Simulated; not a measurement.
# Alloy series in Zn

The reference is Zn in the hcp (Mg type) structure (space group P6_3/mmc, No. 194; a = 2.647 Å, c = 4.679 Å).

The other end (x = 1) is Cu in the hcp (Mg type) structure (space group P6_3/mmc, No. 194; a model cell, its experimental status unchecked): 11.45 Å³/atom, gap zero; this end may not be an ambient phase.

Cu replaces a fraction x of Zn; each row is one arrangement (x, atoms in the cell, starting space group or random), fully relaxed.

Method: r2SCAN, PAW, cutoff 500 eV, spin-orbit coupling left out.

Notes on the quantities. mixing energy: to 0.01 eV only: unlike meshes or grids; against an end that may be hypothetical.

```tsv
variant	volume per atom	mixing energy
base	14.19 Å³	–
x(Cu) = 0.333, 6 atoms, R32	12.92 Å³	-0.09 eV/atom
x(Cu) = 0.375, 8 atoms, Pmm2	12.96 Å³	-0.05 eV/atom
x(Cu) = 0.375, 8 atoms, Cmm2	?	?
x(Cu) = 0.5, 8 atoms, Amm2	12.47 Å³	-0.09 eV/atom
```

### Question
Fill in the withheld entries from the trend.

### Answer

- x(Cu) = 0.375, 8 atoms, Cmm2, volume per atom: 12.78 Å³
- x(Cu) = 0.375, 8 atoms, Cmm2, mixing energy: -0.10 eV/atom

These are small ordered cells, not random alloys; other orderings at the same x differ. Stability against distortions was not tested. The final runs are not spin-polarised. This is not the structure that Cu has at room temperature and ambient pressure.
